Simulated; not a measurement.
## PBE against PBEsol: Cu3Au, Cu → Ga

Consider Cu$_{3}$Au in the Cu3Au type structure (space group Pm-3m, No. 221; a = 3.7805 Å).

(Cell as relaxed with PBE.)

Levels (PAW): PBE (420 eV, no spin-orbit coupling); PBEsol (420 eV, spin-orbit coupling left out).

Each level relaxes its own structure.

```json
[
 {"base": "volume per atom", "PBE": "13.51 Å³", "PBEsol": "12.80 Å³"},
 {"base": "lattice parameter a", "PBE": "3.781 Å", "PBEsol": "3.713 Å"},
 {"base": "band gap", "PBE": "zero", "PBEsol": "zero"}
]
```

Perturbation: every Cu is replaced by Ga, then cell and atoms are relaxed.

```csv
quantity,PBE,PBEsol
shortest interatomic distance,2.968 Å,___
band gap,zero,___
```

Q: Given the PBE results, estimate those of PBEsol.

A: 
- shortest interatomic distance, PBEsol: 2.904 Å
- band gap, PBEsol: zero

PBE's shortest interatomic distance lies 0.064 Å above PBEsol's (2.2 %); the two agree on the band gap. Neither level is exact; PBEsol is the comparison here, not a measurement.

Whether these cells are dynamically stable was not tested. As relaxed here, Ga3Au is a hypothetical phase, not in the database extracts checked. All final runs are without spin polarisation.
